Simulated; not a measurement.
ZnSiP2 under a change: uniaxial strain ε_xx = −0.64 %

The parent structure is ZnSiP₂ in the chalcopyrite structure (space group I-42d, No. 122; a = 5.4187 Å, c = 10.5394 Å). Axes: x, y, z lie along a, b, c of the conventional cell.

One thing is altered: the cell is compressed by 0.64 % along x with no lateral relaxation; the atoms relax in the strained cell.

Method: PBE, without spin-orbit coupling. Settings: 9×9×9 k-points, 0.05 eV Fermi–Dirac smearing.

The space group changes from I-42d (No. 122) to I2_12_12_1 (No. 24) and the energy goes up by 0.3 meV/atom. The pressure (mean of the normal stresses, compression positive) goes from zero to 0.54 GPa and the band gap remains 1.36 eV. The gap character stays direct at Γ and the electron mass becomes 1.4 mₑ along z, 0.26 mₑ across (at Γ) (base: 1.5 mₑ along c, 0.26 mₑ across (at Γ)). The hole mass goes from 0.16 mₑ along c, 0.40 mₑ across (at Γ) to 0.16 mₑ along z, 0.40 mₑ across (at Γ) and the valence-band top at Γ (three highest levels, from the VBM) changes from 0.00, -0.13, -0.13 eV to 0.00, -0.10, -0.14 eV. The stress (xx, yy, zz, yz, xz, xy; compression positive) amounts to (0.87, 0.37, 0.40, 0.00, 0.00, 0.00) GPa.

Effective masses come from finite differences of ±0.01 Å⁻¹. No phonon test of stability was made. Labels are those of the standard path for the cell's own space group.
